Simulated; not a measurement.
A calculation on L1₀ (CuAu-type) FePd returned lattice constant a 2.715 Å, lattice parameter c 3.734 Å, formation enthalpy -0.232 eV/atom, magnetic moment 3.41 μB.

Task: Which level of theory produced these numbers?
(A) r²SCANh
(B) r²SCAN
(C) r²SCAN0
(D) HSE06

Result: A, r²SCANh

The others give: r²SCAN 2.707 Å, 3.739 Å, -0.124 eV/atom, 3.27 μB; HSE06 2.751 Å, 3.739 Å, -0.357 eV/atom, 3.49 μB; r²SCAN0 2.750 Å, 3.715 Å, -0.410 eV/atom, 3.58 μB.

Unless a cell is named, each level is at its own relaxed cell (HSE06 14.15, r²SCAN 13.70, r²SCAN0 14.05, r²SCANh 13.76 Å³/atom).

Spin-polarised runs: r²SCAN (parallel moments), HSE06 (parallel moments), r²SCAN0 (parallel moments), r²SCANh (parallel moments).

The program's density-functional and Hartree–Fock values are scalar-relativistic unless marked +SOC, with PAW data made under PBE.
